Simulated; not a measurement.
O on the 1x1 (0001) surface of hexagonal WC (cut with top plane W), one in a 2x2 cell, energies for each (29.6 Å²). Energies are against ½ O2(g), without zero-point or thermal terms; each row is named by its start.

Host crystal: hexagonal WC, a metal or without a clear band gap (PBE).

Method: PBE (plane waves to 420 eV, PAW).

Model: 29-atom slab, 8.4 Å thick at the start under the adsorbate (thin: gaps and levels are the slab's own), 6x6x1 mesh, Fermi-Dirac 0.1 eV, dipole correction, 12 atoms held, the rest relaxed; each run with such symmetry as its start has; spin where the adsorbate may keep a moment, no spin-orbit, no U, no dispersion correction.

A negative adsorption energy means that the adsorbate is more stable on the surface than in its reference. Starts that drift may end in the same place. Heights count from the host atoms within 0.3 Å of the top one.

| starting site | E_ads (eV) | height (Å) | nearest host atom (Å) | bonded to | Δ work function (eV) | lateral drift (Å) | moment (μB) |
|---|---|---|---|---|---|---|---|
| top W | -2.20 | 1.96 | W 1.76 | W | 0.94 | 0.0 | 0.0 |
| over C at depth 1.4 Å | -4.55 | 1.21 | W 2.07 | 3 W | 0.14 | 0.0 | – |
| hollow W-W-W | -3.53 | 1.23 | W 2.09 | 3 W | 0.05 | 0.0 | – |
| bridge W-W (span 2.9 Å) | -4.55 | 1.21 | W 2.07 | 3 W | 0.14 | 0.8 | – |
